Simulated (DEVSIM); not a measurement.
System: abrupt CdTe p-n junction, at 300 K.

```csv
layer (left to right),material,thickness (μm),Nd (cm⁻³),Na (cm⁻³),τn (s),τp (s)
1,CdTe,56.0,-,1.1e17,5.6e-9,5.6e-9
2,CdTe,47.0,1.2e15,-,5.6e-9,5.6e-9
```

Left contact: ohmic. Right contact: ohmic. Voltage is applied to the left contact. Recombination: SRH at mid-gap, radiative. Mobility is constant in doping. Where it depends on doping, it is μmin + (μ − μmin)/(1 + (N/Nref)^α).

The device is made up for the run: typed textbook-type constants, with dimensions and the other settings drawn at random. Values at 300 K. The table also holds parameters that only a changed run uses.

```
parameter        CdTe
-------------  ------
gap (eV)          1.5
affinity (eV)    4.28
permittivity     10.2
Nc (cm⁻³)        8e17
Nv (cm⁻³)      1.8e19
μn (cm²/Vs)      1000
μp (cm²/Vs)        80
μn,min            100
μp,min             10
Nref,n           1e17
Nref,p           1e17
αn                0.6
αp                0.6
B (cm³/s)       1e-10
Cn (cm⁶/s)      1e-30
Cp (cm⁶/s)      1e-30
```

Model (solved in DEVSIM): 1D drift-diffusion, Boltzmann statistics, complete ionisation; no tunnelling, impact ionisation, image-force lowering or self-heating.

Base results: potential step across the device at zero bias (V) 1.200; dark forward voltage at 1 A/cm² (V) 1.080; largest field in the device at zero bias (V/cm) 27000.

Problem. What follows from this one change: thickness of layer 1 56 → 280 μm?

Solution. potential step across the device at zero bias little changed (1.200 V); dark forward voltage at 1 A/cm² 1.080 → 1.094 V; largest field in the device at zero bias little changed (27000 V/cm).

Problem. What follows from this one change: doping Na of layer 1 1.1e+17 → 1.1e+16 cm^-3?

Solution. potential step across the device at zero bias 1.200 → 1.141 V; dark forward voltage at 1 A/cm² 1.080 → 1.103 V; largest field in the device at zero bias 27000 → 20000 V/cm.

Problem. What follows from this one change: minority lifetime in layer 2 5.6e-09 → 5.6e-10 s?

Solution. potential step across the device at zero bias little changed (1.200 V); dark forward voltage at 1 A/cm² 1.080 → 1.050 V; largest field in the device at zero bias little changed (27000 V/cm).

Problem. What follows from this one change: doping-dependent mobility in place of the constant one?

Solution. potential step across the device at zero bias little changed (1.200 V); dark forward voltage at 1 A/cm² 1.080 → 1.085 V; largest field in the device at zero bias little changed (27000 V/cm).
